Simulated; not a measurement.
**HfN: strain along the normal**

HfN (rock salt, Fm-3m, 11.760 Å³/atom at rest) under an equal strain ε in the (001) plane with the normal axis free, as in a coherent film. PBE in a plane-wave DFT program (PAW, default set), 420 eV, 22×22×22 Γ-centred mesh, Fermi-Dirac smearing 0.10 eV; ions are relaxed within the symmetry of each cell.

Here s stands for strain and y for normal strain.

```csv
strain (%),normal strain (%)
-3.00,?
-1.50,0.59
-1.00,0.39
-0.50,0.19
0.00,0.00
0.50,-0.19
1.00,-0.38
1.50,-0.56
```

Question: Using a straight line, estimate the missing y at s = -3.00 from the other rows, showing the fit.

Answer: Means: s 0, y 0.006. About the means, the sum of products is -2.6850 and the sum of squares of s is 7.0000; the slope is their ratio. Least squares gives y = 0.006 - 0.3836·s. Residuals (row less fit): 0.009, 0.000, -0.008, -0.006, -0.004, -0.002, 0.009; standard error 0.008 (degrees of freedom: 5). The slope, -0.38 ± 0.00, is the elastic response of the normal axis, −2C12/C11 for this plane. At the withheld row, y = 0.006 - 0.3836 × (-3.0) = 1.157%. The calculation gives 1.19%, 0.033% above the prediction (1.9 % of the range of y in the table). The row lies outside the fitted rows, so this is an extrapolation. From the scatter of the fitted rows alone, a prediction at this place has a standard error of 0.012%, so the miss is 2.8 times that.

One order more, fitted to all 13 runs of the series, follows each within 0.01, so the miss is the next term of a smooth law. In a metal these values are sensitive to mesh and smearing; energies are taken to zero smearing, stresses follow the free energy. Rows are the converged runs of the series near zero and its far end; series whose fitted rows scatter by over a few per cent of the range, as at a crossing or softening among them, aren't shown in this form. Most that stay on the fit to the last digits aren't either.
